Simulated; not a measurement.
# Work function of Sc(0001) slab by several functionals

All runs by the program (plane waves, PAW, no spin-orbit coupling): 8 layers on the in-plane lattice of PBE, ions relaxed at each level.

| level | work function (eV) | rough cost against PBE (one kind of shared host) |
|---|---|---|
| LDA | 3.59 | within a factor of 2 |
| PBE | ___ | 1 |
| PBEsol | 3.51 | within a factor of 2 |
| r2SCAN | 3.59 | within a factor of 2 |

What belongs in the gaps?


- PBE, work function (eV): 3.48

Which level lies nearest to measurement, and on which side does PBE miss?

Measured (a polycrystalline sample, not this face): 3.50 eV (measured; Richard Tran, Xiang-Guo Li, Joseph H. Montoya et al., Surface Science (2019), arXiv:1902.07811). Misses: LDA +0.09, PBE -0.02, PBEsol +0.01, r2SCAN +0.09 eV. Nearest is PBEsol, though measured values of one face scatter by 0.1 eV or more.

The program is a first-principles code.
